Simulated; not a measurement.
Start of a relaxation of bcc W (0 0 1) on rutile SnO2 (1 0 0) (film strained to the substrate, started from cuts of the bulks and a machine-learned relaxation; slabs Sn12O20 and W18, which can lie off the formulas), prepared with a machine-learned potential:

```xyz
50
Lattice="3.2384 0.0000 0.0062 3.2384 9.6548 -0.0136 1.3990 1.5567 24.4782" Properties=species:S:1:pos:R:3 pbc="T T T"
Sn     6.4871     9.6690     3.5791
Sn     3.2493     4.7830     3.5506
Sn     1.6284     2.3617     1.0196
Sn     4.8696     7.2605     1.1874
O      1.6304     0.9244     2.6277
O      4.8693     5.7264     2.6235
O      3.2478     3.3475     2.0314
O      3.2498     8.2373     2.0547
Sn     6.4683     9.6954     8.4342
Sn     3.2272     4.7893     8.4233
Sn     1.6252     2.4088     5.9934
Sn     4.8646     7.2232     5.9985
O      3.2468     1.4823     5.0612
O      3.2473     6.3008     5.0254
O      1.6282     3.8465     4.4807
O      4.8667     8.6984     4.4930
O      1.6157     0.9537     7.4914
O      4.8520     5.7098     7.4540
O      3.2410     3.3340     6.9266
O      3.2420     8.1827     6.9303
Sn     6.4446     9.4860    13.3267
Sn     3.2359     5.0485    13.3519
Sn     1.5895     2.4162    10.9502
Sn     4.8246     7.2249    10.7579
O      3.2139     1.4978     9.9501
O      3.2093     6.3434     9.7745
O      1.6038     3.9039     9.4111
O      4.8426     8.7762     9.3698
O      1.5878     0.8299    12.3264
O      4.8092     5.6910    12.1338
O      3.2032     3.2976    11.9281
O      3.2022     8.0751    11.7492
W      3.0595     2.3588    16.9474
W      3.0553     5.6068    16.7679
W      6.2907     8.7546    16.7955
W      4.6769     3.9029    15.4223
W      4.6792     7.1920    15.3103
W      4.6672    10.4434    15.4532
W      3.0421     2.3623    20.0014
W      3.0442     5.5881    19.9559
W      6.2826     8.7890    19.9769
W      4.6693     3.9978    18.4713
W      4.6680     7.1831    18.4332
W      4.6672    10.3717    18.4896
W      3.0333     2.4249    23.1062
W      3.0345     5.5760    23.0438
W      6.2734     8.8077    22.9974
W      4.6567     3.9791    21.6108
W      4.6576     7.1666    21.5897
W      4.6567    10.4595    21.6224
```

Method: PBE (plane waves to 420 eV, PAW). Spin–orbit coupling is left out; the runs are not spin-polarised. Its k-point mesh 8×3×1, Fermi–Dirac width 0.05 eV.

Held fixed: cell quantities a, b, gamma; free forces relaxed under 0.04 eV/Å.

Problem. What does it relax into, and how much energy is released?

Solution. The energy falls by 3.630 eV, and the end has space group P1.

```xyz
50
Lattice="3.2374 -0.0002 -0.0818 3.2374 9.6547 -0.1003 0.7325 1.5605 24.7448" Properties=species:S:1:pos:R:3 pbc="T T T"
Sn     5.8116    10.0740     3.3564
Sn     2.5761     5.4625     3.4742
Sn     0.8598     1.6496     0.4125
Sn     4.1175     7.7466     0.7288
O      0.9293     1.3818     2.5478
O      4.1665     6.2060     2.3732
O      2.4693     4.8658     0.0671
O      2.5320     8.6423     1.9044
Sn     5.9433    10.2408     8.1713
Sn     2.7081     5.2836     8.3215
Sn     1.0204     2.9226     5.8389
Sn     4.2623     7.7623     5.9091
O      2.6153     1.9384     4.9157
O      2.6189     6.7933     5.0243
O      0.9774     4.3133     4.2444
O      4.2194     9.1626     4.3734
O      1.0629     1.5010     7.3916
O      4.3034     6.2982     7.4094
O      2.6642     3.9044     6.7224
O      2.6677     8.7018     6.8600
Sn     6.0848    10.0478    13.2922
Sn     2.9125     4.0681    13.7452
Sn     1.1565     2.8722    10.8011
Sn     4.3894     7.8463    10.6151
O      2.7494     1.9752     9.8121
O      2.7504     6.7284     9.9131
O      1.1144     4.3334     9.2882
O      4.3502     9.2907     9.1776
O      1.1970     1.4880    12.3685
O      6.1028     6.2171    14.0614
O      2.8004     3.9364    11.6777
O      2.8019     8.5520    11.8090
W      2.9990     1.5233    17.1980
W      2.9975     4.7728    17.2265
W      6.2248     7.9822    17.0838
W      4.5678     3.2106    15.7761
W      4.8054     6.3486    15.5077
W      4.5321     9.5560    15.7063
W      3.0729     1.5469    20.3599
W      3.0826     4.7556    20.3536
W      6.3215     8.0034    20.2388
W      4.6644     3.1395    18.8028
W      4.6610     6.3799    18.7350
W      4.6591     9.5987    18.7749
W      3.1630     1.5300    23.4113
W      3.1689     4.9898    23.5386
W      6.4050     7.8922    23.4085
W      4.7422     3.1630    21.9207
W      4.7416     6.3880    21.8305
W      4.7426     9.5833    21.9124
```
